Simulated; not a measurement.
Worked example: self-consistent single point of a (001) slab of AuAl2 (cut from a parent of space group no. 225; 12 atoms in the cell) in the unnamed code.

Method of the run: revPBE, PAW files made with PBE (plane waves; the unnamed code).

```yaml
crystal:
  lattice:
    - [4.24264, 0.00000, 0.00000]
    - [-4.24264, 4.24264, 0.00000]
    - [0.00000, 0.00000, 26.50000]
  atoms:
    - { symbol: Al, position: [0.52701, 0.00688, 0.41508] }
    - { symbol: Al, position: [0.48719, 0.49752, 0.41381] }
    - { symbol: Al, position: [0.50730, 0.51399, 0.30335] }
    - { symbol: Al, position: [0.51456, 0.99610, 0.30431] }
    - { symbol: Al, position: [0.50554, 0.97640, 0.64439] }
    - { symbol: Al, position: [0.52680, 0.50469, 0.64082] }
    - { symbol: Al, position: [0.46338, 0.49007, 0.52614] }
    - { symbol: Al, position: [0.50586, 0.02772, 0.52957] }
    - { symbol: Au, position: [0.00389, 0.00165, 0.46953] }
    - { symbol: Au, position: [0.94839, 0.46755, 0.36213] }
    - { symbol: Au, position: [0.02485, 0.02126, 0.69610] }
    - { symbol: Au, position: [0.98521, 0.49616, 0.58157] }
```

Reference input (self-consistent single point, DFT, revPBE, plane waves, PAW files made with PBE): basis.ecutwfc = 30.9 Ry; kpoints.mp_grid.grid = 7 5 1; hamiltonian.xc = revpbe; hamiltonian.pseudopotentials = {kind: paw} (the program's default PAW files); scf.occupations.method = gaussian; scf.occupations.width = 0.0073 Ry. This run's input differs from it in these lines:

Unnamed-code input:
```diff
@@ -22,3 +22,3 @@
 kpoints:
-  mp_grid: { grid: [7, 5, 1] }
+  mp_grid: { grid: [21, 15, 1] }
 hamiltonian:
```

Output (repeated stretches shortened):

```
SCF iter   1: F=—  HF=-56968.465259 eV  |F-HF|=—  |Δ(HF+E_count)|=         —  Δρ=5.76e-2  dr2=2.57e1  ethr=3.10e-3  ⟨swp⟩=11.5  Hψ=52127  notcnv=0  defer=35
all-band conjugate gradients solve this SCF's bands
preconditioner: auto → LDOS
SCF iter   2: F=—  HF=-56968.889696 eV  |F-HF|=—  |Δ(HF+E_count)|=   4.24e-1  Δρ=5.66e-2  dr2=1.85e1  ethr=3.10e-3  ⟨swp⟩=4.0  Hψ=27202  notcnv=0  defer=863
   [... lines left out ...]
SCF iter   7: F=—  HF=-56963.881612 eV  |F-HF|=—  |Δ(HF+E_count)|=   8.76e-5  Δρ=6.83e-5  dr2=3.51e-5  ethr=5.06e-7  ⟨swp⟩=2.1  Hψ=14339  notcnv=0  defer=822
SCF iter   8: F=—  HF=-56963.881547 eV  |F-HF|=—  |Δ(HF+E_count)|=   6.50e-5  Δρ=1.90e-5  dr2=3.58e-6  ethr=3.51e-8  ⟨swp⟩=2.1  Hψ=14626  notcnv=0  defer=822
SCF iter   9: F=—  HF=-56963.881550 eV  |F-HF|=—  |Δ(HF+E_count)|=   3.07e-6  Δρ=8.66e-6  dr2=5.74e-7  ethr=3.58e-9  ⟨swp⟩=2.5  Hψ=14549  notcnv=0  defer=822
SCF iter  10: F=-56963.881550 eV  HF=-56963.881550 eV  |F-HF|=5.81e-8  |Δ(HF+E_count)|=   1.54e-7  Δρ=2.91e-6  dr2=6.46e-8  ethr=1.00e-10  ⟨swp⟩=19.4  Hψ=55634  notcnv=0
SCF 1 converged in 10 iterations: F = -56963.881550 eV  dr2 = 6.46e-8
Free energy (F): -56963.881550 eV
Internal energy: -56963.858787 eV  (E = F + TS)
E sigma→0 (E₀):  -56963.870168 eV
Entropy (-TS):   -0.022763 eV (-1.897 meV/atom)
Fermi energy:    2.906966 eV
--- Forces (eV/Å), atoms counted from 1 ---
  atom   1  Al    -0.61860474    -1.06666024     0.29353645
  atom   2  Al     0.01934778     0.20729623     0.23820625
  atom   3  Al    -0.07387435     0.01455312    -0.25678941
  atom   4  Al    -0.03927928    -0.42699339    -0.38864063
  atom   5  Al    -0.72644763     0.34094748    -0.17634209
  atom   6  Al    -0.43504484     0.09032394     0.27859684
  atom   7  Al     0.44031119     0.46050718     0.00583805
  atom   8  Al     0.27659053    -1.15060213    -0.50140606
   [... lines left out ...]
  atom  12  Au     0.25534716     0.68199806     1.00583404
--- Stress (GPa, compression-positive) ---
        2.121145      -0.036521       0.099477
       -0.036521       2.138730       0.203086
        0.099477       0.203086       2.252481
  P = ⅓ Tr σ = 2.1708 GPa (21.708 kbar)
  The stress holds the Pulay correction. Without it, at fixed plane waves, as pw.x and ABINIT print it: P = 2.1516 GPa
```

The run converged in 10 iterations. Against the reference run the free energy goes up by 2.4 meV/atom and the largest force hardly changes (1.730 to 1.726 eV/Å).

The starting cell has typed, rounded lattice constants, without a prior relaxation at this level. The slab is cut from that crystal, and its faces are unrelaxed. Its atoms were displaced at random. Spin-orbit coupling is off. The two faces of this cut differ, and no dipole correction was used. Forces in this geometry exceed 1 eV/Å.

Cost on one core of a shared machine: roughly 4 min.
